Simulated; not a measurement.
The parent structure is Ru in the hcp (Mg type) structure (space group P6_3/mmc, No. 194; a = 2.704 Å, c = 4.263 Å; relaxed with 0.1 eV smearing). Axes: x lies along a and z along c of the hexagonal cell.

Level of theory: Kohn–Sham DFT with the r2SCAN functional, run with PAW and 500 eV plane waves, without spin-orbit coupling.

Strains are applied to the cell and any free atomic positions relax.

One change was made to it. Results:

The band gap remains zero; the energy increases by 3.0 meV/atom; the shortest interatomic distance drops by 0.017 Å to 2.625 Å.

**Question.** Which change produced these results?
A. uniaxial strain ε_zz = −1.00 %
B. uniaxial strain ε_zz = −1.50 %
C. uniaxial strain ε_zz = −2.00 %

**Answer.** A, uniaxial strain ε_zz = −1.00 %. For comparison, the energy relative to the base in the other runs: uniaxial strain ε_zz = −1.50 % gives +6.7 meV/atom; uniaxial strain ε_zz = −2.00 % gives +12 meV/atom.

Stability against distortions was not tested. All final runs are without spin polarisation.
